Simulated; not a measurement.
**A computed series for HfN: pressure series**

The parent structure is HfN in the rock salt structure (space group Fm-3m, No. 225; a = 4.548 Å).

Cell and atoms are relaxed at each pressure.

Level of theory: PBE, spin-orbit coupling left out.

```json
[
 {"P (GPa)": "-1.99", "V (Å³/atom)": "11.849"},
 {"P (GPa)": "-0.99", "V (Å³/atom)": "11.803"},
 {"P (GPa)": "3.00", "V (Å³/atom)": "11.628"},
 {"P (GPa)": "7.00", "V (Å³/atom)": "11.466"},
 {"P (GPa)": "15.00", "V (Å³/atom)": "11.172"},
 {"P (GPa)": "30.00", "V (Å³/atom)": "10.709"},
 {"P (GPa)": "50.00", "V (Å³/atom)": "10.214"},
 {"P (GPa)": "75.01", "V (Å³/atom)": "9.720"},
 {"P (GPa)": "100.00", "V (Å³/atom)": "9.320"}
]
```

A third-order Birch–Murnaghan fit to these points gives V₀ = 11.76 Å³/atom, B₀ = 264 GPa and B₀′ = 4.2. At pressure 100 GPa the volume is 79.3 % of V₀.

Load acts through the strain it causes; cell and atoms are relaxed under it. Stability against distortions was not tested. No other phases were tried under pressure. The final runs are not spin-polarised. An odd electron count without spin: HfN.
